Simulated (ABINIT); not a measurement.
Worked example: self-consistent single point of a (001) slab of Hf (cut from a parent of space group no. 194; 2 atoms in the cell) in ABINIT.

Computed with PBE, norm-conserving pseudopotentials (PseudoDojo nc-sr-05 PBE standard) (plane waves; ABINIT).

The change in words: vacuum of 30 angstrom (first run: 14 Å). Reference geometry:
```xyz
2
Lattice="3.2060 0.0000 0.0000 -1.6030 2.7764 0.0000 0.0000 0.0000 16.5376" Properties=species:S:1:pos:R:3 pbc="T T T"
Hf     1.6030     0.9255     7.0000
Hf     0.0000     1.8510     9.5376
```

Reference input (self-consistent single point, DFT, PBE, plane waves, norm-conserving pseudopotentials (PseudoDojo nc-sr-05 PBE standard)): pseudos = [Hf.upf]; ecut = 789 eV; ixc = 11; occopt = 3; tsmear = 0.1 eV; ngkpt = 6 6 1; nshiftk = 1; shiftk = 0 0 0; potentials = PseudoDojo nc-sr-05 PBE standard; nband = 17; kptopt = 1; nstep = 50. This run's input differs from it in these lines:

```diff
@@ -3,3 +3,3 @@
 pseudos "Hf.upf"
-acell 3.2059499173 3.2059499173 16.5375960000 Angstrom
+acell 3.2059499173 3.2059499173 32.5375950000 Angstrom
 rprim
@@ -13,4 +13,4 @@
 xred
-         0.6666666667    0.3333333333    0.4232780000
-         0.3333333333    0.6666666667    0.5767220000
+         0.6666666667    0.3333333333    0.4610050000
+         0.3333333333    0.6666666667    0.5389950000
 ecut 789 eV
```

Log, with long lists cut:

```
--- !BeginCycle
solver: {iscf: 7, nstep: 50, nline: 4, wfoptalg: 0, }
tolerances: {toldfe: 1.00E-09, }
...

     iter   Etot(hartree)      deltaE(h)  residm     vres2
 ETOT  1  -112.54395830816    -1.125E+02 8.429E-02 3.438E+03
 ETOT  2  -112.74816464387    -2.042E-01 7.864E-03 2.085E+02
 ETOT  3  -112.75318785076    -5.023E-03 1.541E-02 2.517E+02
 ETOT  4  -112.75345586087    -2.680E-04 1.211E-03 1.975E+02
 ETOT  5  -112.75373914635    -2.833E-04 9.101E-04 1.520E+02
   [... 41 lines left out ...]
 ETOT 47  -112.75444435346    -8.893E-09 1.533E-11 2.654E-01
 ETOT 48  -112.75444435379    -3.264E-10 4.899E-13 2.693E-01
 ETOT 49  -112.75444434391     9.877E-09 1.719E-11 2.019E-01
 ETOT 50  -112.75444431951     2.441E-08 8.415E-11 2.015E-01

 Cartesian components of stress tensor (hartree/bohr^3)
  sigma(1 1)=  4.51646205E-05  sigma(3 2)=  0.00000000E+00
  sigma(2 2)=  4.51646204E-05  sigma(3 1)=  0.00000000E+00
  sigma(3 3)=  5.23637114E-05  sigma(2 1)=  1.42571262E-15
 scprqt:  WARNING -
  nstep=   50 was not enough SCF cycles to converge;
  maximum energy difference=  2.441E-08 exceeds toldfe=  1.000E-09

 ----iterations are completed or convergence reached----

 reduced coordinates (array xred) for    2 atoms
       0.666666666667      0.333333333333      0.461005000000
       0.333333333333      0.666666666667      0.538995000000
   [... lines left out ...]
 Fermi (or HOMO) energy (eV) =  -2.02052   Average Vxc (eV)=  -2.47059
   [... lines left out ...]
  -0.56780
 prteigrs : prtvol=0 or 1, do not print more k-points.

--- !EnergyTerms
kinetic             :  2.87146552847356E+01
hartree             :  4.35100333782879E+02
xc                  : -2.83664001118090E+01
Ewald energy        :  3.57171435017571E+02
psp_core            :  5.38935622807050E-01
local_psp           : -9.11356432794511E+02
non_local_psp       :  5.44825085851551E+00
internal            : -1.12749222339812E+02
'-kT*entropy'       : -5.22197969495734E-03
total_energy        : -1.12754444319507E+02
total_energy_eV     : -3.06820446629910E+03
band_energy         : -2.50701018890438E+01
...

-Cartesian components of stress tensor (GPa)         [Pressure= -1.3994E+00 GPa]
- sigma(1 1)=  1.32878879E+00  sigma(3 2)=  0.00000000E+00
- sigma(2 2)=  1.32878879E+00  sigma(3 1)=  0.00000000E+00
- sigma(3 3)=  1.54059332E+00  sigma(2 1)=  4.19459064E-11

 Calculation completed.
```

The run ended unconverged after 50 iterations. 

The starting cell has typed, rounded lattice constants, without a prior relaxation at this level. The slab is cut from that crystal, and its faces are unrelaxed. Its lattice was rescaled by up to half a per cent.

Cost on one core of a shared machine: roughly 7 min.
